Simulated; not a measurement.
Start of a relaxation of (Ga,In)As alloy cell GaInAs2 (zinc blende start), prepared with a machine-learned potential:

```yaml
crystal:
  lattice:
    - [-5.97656, 5.97679, 5.97650]
    - [5.97729, -5.97693, 5.97738]
    - [5.97643, 5.97681, -5.97665]
  atoms:
    - { symbol: Ga, position: [0.99803, 0.25503, 0.74810] }
    - { symbol: Ga, position: [0.00096, 0.49987, 0.50429] }
    - { symbol: In, position: [0.00365, 0.74582, 0.24606] }
    - { symbol: In, position: [0.25384, 0.99743, 0.75388] }
    - { symbol: In, position: [0.00019, 0.99985, 0.00244] }
    - { symbol: Ga, position: [0.25090, 0.25706, 0.50280] }
    - { symbol: In, position: [0.24556, 0.49587, 0.24699] }
    - { symbol: Ga, position: [0.49710, 0.74663, 0.75264] }
    - { symbol: Ga, position: [0.24943, 0.74895, 0.99634] }
    - { symbol: In, position: [0.50637, 0.00756, 0.50371] }
    - { symbol: Ga, position: [0.50265, 0.25179, 0.25279] }
    - { symbol: Ga, position: [0.74774, 0.49663, 0.74746] }
    - { symbol: In, position: [0.49280, 0.49276, 0.98905] }
    - { symbol: In, position: [0.75038, 0.74339, 0.50464] }
    - { symbol: In, position: [0.75235, 0.01063, 0.25236] }
    - { symbol: Ga, position: [0.74978, 0.25014, 0.99769] }
    - { symbol: As, position: [0.23819, 0.50051, 0.98854] }
    - { symbol: As, position: [0.24826, 0.73653, 0.74803] }
    - { symbol: As, position: [0.25094, 0.01506, 0.50147] }
    - { symbol: As, position: [0.51280, 0.25042, 0.01309] }
    - { symbol: As, position: [0.26272, 0.25000, 0.26234] }
    - { symbol: As, position: [0.50232, 0.50026, 0.73799] }
    - { symbol: As, position: [0.49786, 0.75028, 0.51283] }
    - { symbol: As, position: [0.73721, 0.99961, 0.98665] }
    - { symbol: As, position: [0.48636, 0.99886, 0.23672] }
    - { symbol: As, position: [0.76226, 0.26341, 0.76260] }
    - { symbol: As, position: [0.75155, 0.48522, 0.50112] }
    - { symbol: As, position: [0.99847, 0.73633, 0.98393] }
    - { symbol: As, position: [0.74835, 0.75041, 0.24858] }
    - { symbol: As, position: [0.00174, 0.01597, 0.75147] }
    - { symbol: As, position: [0.01212, 0.26247, 0.51166] }
    - { symbol: As, position: [0.98711, 0.48526, 0.25174] }
```

Calculation: PBE (plane waves to 420 eV, PAW). Scalar-relativistic, without spin–orbit coupling. Its k-point mesh 3×3×3, Fermi–Dirac width 0.01 eV.

Held fixed: nothing of the cell; free forces relaxed under 0.03 eV/Å.

Q: What does it relax into, and how much energy is released?

A: The energy falls by 0.063 eV, and the end has space group P1.

```yaml
crystal:
  lattice:
    - [-5.95787, 5.97354, 5.95394]
    - [5.96568, -5.98030, 5.96851]
    - [5.95753, 5.97996, -5.96070]
  atoms:
    - { symbol: Ga, position: [0.00135, 0.26038, 0.75155] }
    - { symbol: Ga, position: [0.99991, 0.49423, 0.50342] }
    - { symbol: In, position: [0.00014, 0.74573, 0.24576] }
    - { symbol: In, position: [0.25366, 0.00076, 0.75396] }
    - { symbol: In, position: [0.99999, 0.00089, 0.99979] }
    - { symbol: Ga, position: [0.25641, 0.25902, 0.50465] }
    - { symbol: In, position: [0.24607, 0.49582, 0.24994] }
    - { symbol: Ga, position: [0.49571, 0.74584, 0.74857] }
    - { symbol: Ga, position: [0.24413, 0.74438, 0.98948] }
    - { symbol: In, position: [0.50361, 0.00803, 0.50377] }
    - { symbol: Ga, position: [0.50392, 0.24744, 0.25393] }
    - { symbol: Ga, position: [0.75114, 0.49588, 0.74644] }
    - { symbol: In, position: [0.49673, 0.49620, 0.99253] }
    - { symbol: In, position: [0.75066, 0.74632, 0.50524] }
    - { symbol: In, position: [0.74987, 0.00749, 0.24985] }
    - { symbol: Ga, position: [0.74934, 0.24942, 0.00155] }
    - { symbol: As, position: [0.24107, 0.50247, 0.99215] }
    - { symbol: As, position: [0.24675, 0.73646, 0.74495] }
    - { symbol: As, position: [0.24952, 0.01437, 0.50129] }
    - { symbol: As, position: [0.51186, 0.25157, 0.01420] }
    - { symbol: As, position: [0.26285, 0.24913, 0.26111] }
    - { symbol: As, position: [0.50619, 0.50238, 0.73992] }
    - { symbol: As, position: [0.49704, 0.75161, 0.51080] }
    - { symbol: As, position: [0.73667, 0.99800, 0.98581] }
    - { symbol: As, position: [0.48377, 0.99402, 0.23506] }
    - { symbol: As, position: [0.76167, 0.26356, 0.76409] }
    - { symbol: As, position: [0.75245, 0.48507, 0.50124] }
    - { symbol: As, position: [0.99723, 0.73728, 0.98319] }
    - { symbol: As, position: [0.74775, 0.75153, 0.24971] }
    - { symbol: As, position: [0.00250, 0.01814, 0.75138] }
    - { symbol: As, position: [0.01265, 0.26081, 0.51094] }
    - { symbol: As, position: [0.98739, 0.48580, 0.25373] }
```
